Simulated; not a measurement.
CdS under a change: tensor shear ε_yz = +0.95 %

The parent structure is CdS in the wurtzite structure (space group P6_3mc, No. 186; a = 4.196 Å, c = 6.830 Å). Axes: x lies along a and z along c of the hexagonal cell.

Now apply this change: a pure shear with ε_yz = ε_zy = 0.0095, atoms relaxed at fixed cell.

Method: PBE, PAW, cutoff 420 eV, no spin-orbit coupling. Settings: 9×9×5 k-points, 0.05 eV Fermi–Dirac smearing.

The volume per atom hardly moves (26.04 Å³ against 26.03 Å³) and the space group goes from P6_3mc (No. 186) to Cm (No. 8). The shortest interatomic distance decreases by 0.004 bohr, from 4.848 bohr to 4.844 bohr and the energy rises by 0.4 meV/atom. The pressure (mean of the normal stresses, compression positive) is still 0.0 kbar and the band gap shrinks by 0.02 eV (1.11 eV → 1.09 eV). The gap character is still direct at Γ and the electron mass becomes 0.12 mₑ along z, 0.13 mₑ across (at Γ) (base: 0.12 mₑ along c, 0.13 mₑ across (at Γ)). The valence-band top at Γ (three highest levels, from the VBM) changes from 0.00, 0.00, -0.04 eV to 0.00, -0.02, -0.07 eV and the stress (xx, yy, zz, yz, xz, xy; compression positive) comes out as (0.01, -0.01, -0.01, -0.29, 0.00, 0.00) GPa.

Final structure:

```xyz
4
Lattice="4.1962 0.0000 0.0000 -2.0981 3.6340 0.0345 0.0000 0.0649 6.8295" Properties=species:S:1:pos:R:3 pbc="T T T"
Cd     0.0000     2.4809     6.8466
Cd     2.0981     1.2367     3.4203
S      0.0000     2.4535     2.5887
S      2.0981     1.2753     5.9919
```

Cost of the whole job for the changed cell (relaxation, final SCF and bands): very roughly 2.5 core-minutes.

The cells carry an imposed strain or load. Effective masses come from finite differences of ±0.01 Å⁻¹. No phonon test of stability was made. Labels are those of the standard path for the cell's own space group.
